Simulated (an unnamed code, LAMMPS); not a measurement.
Σ99 (771) [1-10] symmetric tilt, annealed from start 2, in Al (fcc). Cell 28.43 × 17.15 × 26.64 Å, Al768, 768 atoms. Prepared with Mendelev's EAM (Al_mm.eam.fs) in LAMMPS: 40 ps at 600 K, cooling over 40 ps and minimisation with the cell free along the normal, at the potential's lattice parameter; then scaled to the PBE one. 

Basis: localised support functions (accuracy medium) on a full density matrix. k-points: zone centre alone; occupations: Fermi-Dirac, 0.10 eV; spin polarisation not allowed. No spin-orbit coupling.

Task: Estimate the bonding that PBE, support functions at accuracy medium on the grid of 420 eV in the unnamed code returns for this input.

Result: 
* **coordination (neighbours within 3.380 Å)**: 0.8 % 9-fold, 3.1 % 10-fold, 9.9 % 11-fold, 84.9 % 12-fold, 1.3 % 13-fold
* **Al-Al bonds, mean ± spread**: 2.874 ± 0.071 Å
* **pressure**: -0.62 GPa
